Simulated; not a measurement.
Starting geometry of a relaxation of a model of amorphous Al45O72H9, as a machine-learned potential (CHGNet) and a short ab initio anneal left it, thermal displacements included (the thermostat lags, so the frame can be far hotter than the set 300 K). It is a model cell: composition and starting density were chosen by hand, and all elements were melted together.

```
Al5HO8
1.0
   10.76450     0.00000     0.00000
    0.00000    10.76450     0.00000
    0.00000     0.00000    10.76450
Al O H
45 72 9
Direct
  0.52617   0.81706   0.84724
  0.69068   0.25987   0.71166
  0.24688   0.47472   0.95063
  0.53869   0.49763   0.84316
  0.19839   0.24938   0.44125
  0.06635   0.67248   0.13380
  0.04043   0.65265   0.86534
  0.81295   0.12569   0.92462
  0.48952   0.98802   0.08743
  0.05439   0.90204   0.38889
  0.32302   0.81157   0.26309
  0.15237   0.11000   0.67259
  0.16228   0.71396   0.52701
  0.25859   0.33777   0.71079
  0.76965   0.98781   0.44392
  0.98733   0.48914   0.37121
  0.72729   0.30711   0.41212
  0.37142   0.60715   0.68944
  0.00349   0.33059   0.76876
  0.95735   0.03732   0.22251
  0.83884   0.50488   0.73853
  0.70634   0.53154   0.26473
  0.88732   0.84091   0.00267
  0.41119   0.33905   0.25969
  0.48226   0.26794   0.95195
  0.25010   0.83769   0.77888
  0.15440   0.38645   0.20779
  0.40654   0.62404   0.39232
  0.75931   0.59585   0.96667
  0.16196   0.90251   0.04427
  0.29468   0.07364   0.88638
  0.61828   0.77828   0.37280
  0.22524   0.10779   0.19174
  0.89269   0.70010   0.46656
  0.85179   0.97943   0.75664
  0.64042   0.87289   0.62388
  0.45697   0.08335   0.66860
  0.10710   0.21080   0.96945
  0.48347   0.36805   0.51642
  0.56249   0.70731   0.07814
  0.56281   0.09447   0.40579
  0.28735   0.96327   0.52044
  0.64897   0.57007   0.55307
  0.68800   0.32783   0.09008
  0.83677   0.77926   0.23568
  0.38476   0.72628   0.81222
  0.14080   0.73042   0.71130
  0.92327   0.01086   0.37730
  0.00690   0.50918   0.77991
  0.81512   0.61663   0.59552
  0.84760   0.59245   0.36062
  0.42933   0.03654   0.51310
  0.21378   0.78162   0.14544
  0.54099   0.85700   0.00754
  0.07596   0.26096   0.13088
  0.46004   0.10064   0.93117
  0.21520   0.84630   0.41651
  0.84174   0.91836   0.14661
  0.01286   0.77051   0.26289
  0.86905   0.68783   0.85933
  0.04989   0.79758   0.97183
  0.08840   0.04714   0.06847
  0.04834   0.51631   0.21168
  0.30437   0.41610   0.14518
  0.66395   0.74946   0.21446
  0.52283   0.32553   0.13042
  0.73021   0.36126   0.25874
  0.26418   0.62781   0.31022
  0.24198   0.49691   0.74481
  0.42197   0.67844   0.13859
  0.32355   0.18257   0.74996
  0.15381   0.59897   0.99895
  0.48116   0.50441   0.66941
  0.60685   0.60336   0.38624
  0.52417   0.93805   0.71520
  0.12300   0.01101   0.27899
  0.65207   0.41502   0.53960
  0.10177   0.36033   0.36234
  0.26938   0.96330   0.67971
  0.83007   0.33880   0.70997
  0.27006   0.92189   0.92677
  0.54869   0.20641   0.64349
  0.09583   0.27913   0.65311
  0.32844   0.67028   0.53371
  0.30806   0.31727   0.56252
  0.86479   0.67747   0.07309
  0.76400   0.12053   0.77216
  0.59949   0.73194   0.56826
  0.14532   0.09631   0.85240
  0.88746   0.98478   0.91354
  0.78876   0.81095   0.39462
  0.16700   0.34488   0.88009
  0.45921   0.77176   0.33923
  0.57594   0.04745   0.23275
  0.71423   0.15361   0.44265
  0.88675   0.36108   0.43764
  0.40164   0.42838   0.92361
  0.87869   0.17798   0.21179
  0.35629   0.97177   0.18514
  0.28153   0.22525   0.29106
  0.64563   0.54555   0.09802
  0.60972   0.93358   0.43634
  0.99634   0.04125   0.67817
  0.72391   0.16260   0.05237
  0.77320   0.94315   0.59840
  0.01809   0.81577   0.51661
  0.52966   0.24753   0.39833
  0.81550   0.41799   0.00874
  0.39810   0.45467   0.39748
  0.69879   0.52501   0.80572
  0.58799   0.66803   0.91734
  0.94243   0.26295   0.91703
  0.05417   0.59477   0.46328
  0.59170   0.32401   0.85247
  0.72828   0.84198   0.78144
  0.17423   0.09122   0.50202
  0.27470   0.17773   0.02553
  0.65623   0.08624   0.18234
  0.86607   0.34890   0.95455
  0.17488   0.58916   0.31231
  0.81490   0.16621   0.14096
  0.97325   0.33733   0.46102
  0.00785   0.99244   0.59261
  0.78493   0.75819   0.79403
  0.97837   0.22357   0.17413
  0.36425   0.62450   0.11132
```

These are PBE, scalar-relativistic without spin-orbit coupling (plane waves to 420 eV, PAW) values and carry that method's errors. Sampling: the zone centre alone; Fermi-Dirac width 0.02 eV; no spin polarisation. The cell may change its volume and shape.

Cut-offs for bonds: Al-Al 2.66 Å, Al-O 2.36 Å, Al-H 1.82 Å, O-O 1.58 Å, O-H 1.22 Å, H-H 0.90 Å. Two cations that share two anions don't count as bonded, nor two that share one unless they lie closer than Al-Al 2.59 Å.

Task: What does the relaxation do?

Result: The energy falls by 187 meV/atom in 54 steps, and the largest force component goes from 5.81 to 0.010 eV/Å. Self-consistency was reached. The volume changes by +3.2 %, to 1286.9 Å³ (the energy change holds a step of up to some meV/atom where a fresh plane-wave basis is taken at the new cell). Stress components of up to 0.0 GPa stay. Mean coordination at one set of cut-offs (metal atoms count anions alone where O, N, F or Cl are present): Al 4.84 to 4.76, O 3.15 to 3.10, H 1.00 to 1.00.

Task: Which 6 atoms move most, and how (Å, apart from the cell's own change and a common shift)?

Result: 
```tsv
atom	dx	dy	dz
H120	0.87	0.53	1.10
H124	-1.17	-0.38	0.08
O115	-1.04	-0.44	0.11
H126	0.35	-0.96	0.15
O70	0.34	-0.87	0.26
O111	-0.78	-0.29	0.16
```
